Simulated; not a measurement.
ZnSiP2: band gap against strain

ZnSiP2 (chalcopyrite, I-42d, 18.267 Å³/atom at rest, c along z) under an equal strain ε in the (001) plane with the normal axis free, as in a coherent film. LDA in a plane-wave DFT program (PAW, default set), 420 eV, 9×9×9 Γ-centred mesh, Fermi-Dirac smearing 0.05 eV; ions are relaxed within the symmetry of each cell. Gaps are the smallest over the k-mesh and a band path, without spin-orbit coupling; in all rows the valence edge lies at Γ and the conduction edge at Γ.

Here s stands for strain and Eg for gap.

```csv
strain (%),gap (eV)
0.00,1.114
0.75,1.024
1.50,0.941
2.25,0.863
3.00,?
```

### Question
Fit Eg against s with a straight line, and predict the withheld value at s = 3.00.

### Answer
Means: s 1.1250, Eg 0.9855. About the means, the sum of products is -0.31350 and the sum of squares of s is 2.8125; the slope is their ratio. Least squares gives Eg = 1.1109 - 0.11147·s. Residuals (row less fit): 0.0031, -0.0033, -0.0027, 0.0029; standard error 0.0043 (degrees of freedom: 2). Over these rows the gap moves by -11 ± 0.3 eV per unit strain. At the withheld row, Eg = 1.1109 - 0.11147 × 3.00 = 0.7765 eV. The calculation gives 0.789 eV, 0.0125 eV above the prediction (3.8 % of the range of Eg in the table). The row lies outside the fitted rows, so this is an extrapolation. From the scatter of the fitted rows alone, a prediction at this place has a standard error of 0.0067 eV, so the miss is 1.9 times that.

One order more, fitted to all 5 runs of the series, follows each within 0.001, so the miss is the next term of a smooth law. Rows are the converged runs of the series near zero and its far end; series whose fitted rows scatter by over a few per cent of the range, as at a crossing or softening among them, aren't shown in this form. Most that stay on the fit to the last digits aren't either.
